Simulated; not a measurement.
Starting structure for Pt on the 1x1 (110) surface of zinc-blende GaAs (cut with top plane As + Ga), one in a 2x1 cell, started at the site 'hollow As'.

Host crystal: zinc-blende GaAs, with a band gap (PBE, scalar-relativistic without spin-orbit coupling).

```yaml
crystal:
  lattice:
    - [8.12558, 0.00000, 0.00000]
    - [0.00000, 5.74565, 0.00000]
    - [0.00000, 0.00000, 27.50000]
  atoms:
    - { symbol: As, position: [0.00000, 0.76212, 0.34384] }
    - { symbol: As, position: [0.50000, 0.76212, 0.34384] }
    - { symbol: Ga, position: [0.25000, 0.55290, 0.36878] }
    - { symbol: Ga, position: [0.75000, 0.55290, 0.36878] }
    - { symbol: As, position: [0.25000, 0.22684, 0.42632] }
    - { symbol: As, position: [0.75000, 0.22684, 0.42632] }
    - { symbol: Ga, position: [0.00000, 0.97491, 0.42348] }
    - { symbol: Ga, position: [0.50000, 0.97491, 0.42348] }
    - { symbol: As, position: [0.00000, 0.73504, 0.50000] }
    - { symbol: As, position: [0.50000, 0.73504, 0.50000] }
    - { symbol: Ga, position: [0.25000, 0.48141, 0.50000] }
    - { symbol: Ga, position: [0.75000, 0.48141, 0.50000] }
    - { symbol: As, position: [0.25000, 0.22684, 0.57368] }
    - { symbol: As, position: [0.75000, 0.22684, 0.57368] }
    - { symbol: Ga, position: [0.00000, 0.97492, 0.57653] }
    - { symbol: Ga, position: [0.50000, 0.97492, 0.57653] }
    - { symbol: As, position: [0.00000, 0.76211, 0.65617] }
    - { symbol: As, position: [0.50000, 0.76211, 0.65617] }
    - { symbol: Ga, position: [0.25000, 0.55290, 0.63122] }
    - { symbol: Ga, position: [0.75000, 0.55290, 0.63122] }
    - { symbol: Pt, position: [0.00000, 0.55290, 0.74053] }
```

Method: PBE (plane waves to 420 eV, PAW).

Model: 21-atom slab, 8.6 Å thick at the start under the adsorbate (thin: gaps and levels are the slab's own), 3x4x1 mesh, Fermi-Dirac 0.01 eV, dipole correction, 8 atoms held, the rest relaxed; held to the start's symmetry, so lower structures may exist; spin-polarised, no spin-orbit, no U, no dispersion correction. Held atoms (counted from 1): 1, 2, 3, 4, 5, 6, 7, 8.

Which atoms move most when this structure relaxes, how far, and what energy is gained?

the energy falls by 2.93 eV; the adsorbate ended below the top plane of the host. The run ends with a moment of 0.0 μB a cell. At the end it is bonded to 3 As + 3 Ga. In PBE it is, or lies within 0.03 eV of, the lowest of the starts that converged. Moves over a fifth of the largest (Å, atoms counted from 1):

| atom | Δx | Δy | Δz |
|---|---|---|---|
| Pt21 | 0.00 | -1.11 | -3.11 |

Path of the relaxation:

```csv
step,E − E_final (eV)
1,2.933
4,1.885
7,1.118
10,0.587
14,0.515
17,0.288
20,0.036
23,0.000
```
